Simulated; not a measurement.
System: antifluorite Na2O. Method: HSE06 (PAW).

Settings: plane-wave cutoff 460 eV, 8×8×8 k mesh, Fermi–Dirac smearing 0.01 eV, scalar-relativistic PAW data made under PBE.

Pressure at four volumes; x = ln(V/13.875 Å³). One pressure is withheld.

```csv
V (Å³/atom),x,P (GPa)
13.181,-0.0513,?
13.528,-0.0253,1.60
13.875,0.0000,0.19
14.569,0.0488,-2.12
```

### Question
Pass a parabola P(x) through the three rows shown, estimate the bulk modulus and its pressure derivative near zero pressure, and predict the withheld pressure.

### Answer
Slopes between the rows: (0.19 − (1.60))/(0.0000 − (-0.0253)) = -55.73 and (-2.12 − (0.19))/(0.0488 − (0.0000)) = -47.34 GPa. Their difference over the span 0.0741 is c = 8.39/0.0741 = 113.2 GPa, so P(x) = 1.60 + (-55.73)(x − (-0.0253)) + 113.2 (x − (-0.0253))(x − (0.0000)). At the middle row B = −dP/dx = −[-55.73 + 113.2 × 0.0253] = 52.9 GPa, and B′ = dB/dP = 2c/B = 4.3. At x = -0.0513 the parabola gives 3.20 GPa; the run gives 3.20 GPa. The Birch–Murnaghan fit to the energies at all volumes has B0 = 51.7 GPa and B′ = 4.3.
